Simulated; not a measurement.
## How far PBE and r2SCAN part for NbN, uniaxial strain ε_zz = −0.47 %

Base system: NbN in the rock salt structure (space group Fm-3m, No. 225; a = 4.422 Å; relaxed with 0.1 eV smearing). Axes: x, y, z lie along the cube axes.

(Cell as relaxed with PBE.)

Levels (PAW, earlier PAW set): PBE (420 eV, no spin-orbit coupling); r2SCAN (500 eV, without spin-orbit coupling).

Each level relaxes its own structure.

| base | PBE | r2SCAN |
|---|---|---|
| volume per atom | 10.81 Å³ | 10.74 Å³ |
| lattice parameter a | 4.422 Å | 4.412 Å |
| band gap | zero | zero |

Now apply this change: uniaxial strain ε_zz = −0.47 %, all other strain components held at zero, atoms relaxed at fixed cell.

| quantity | PBE | r2SCAN |
|---|---|---|
| stress (xx, yy, zz, yz, xz, xy; compression positive) | (0.7, 0.7, 3.1, 0.0, 0.0, 0.0) GPa | (withheld) |
| band gap | zero | (withheld) |
| energy relative to the base (free energy F) | +0.5 meV/atom | (withheld) |
| shortest interatomic distance | 2.201 Å | (withheld) |

**Question.** Predict the r2SCAN column.

**Answer.** 
- stress (xx, yy, zz, yz, xz, xy; compression positive), r2SCAN: (0.7, 0.7, 3.3, 0.0, 0.0, 0.0) GPa
- band gap, r2SCAN: zero
- energy relative to the base (free energy F), r2SCAN: +0.5 meV/atom
- shortest interatomic distance, r2SCAN: 2.196 Å

PBE's shortest interatomic distance lies 0.005 Å above r2SCAN's (0.2 %); the two agree on the band gap and energy relative to the base. Neither level is exact; r2SCAN is the comparison here, not a measurement.

Stability against distortions was not tested. All final runs are without spin polarisation.
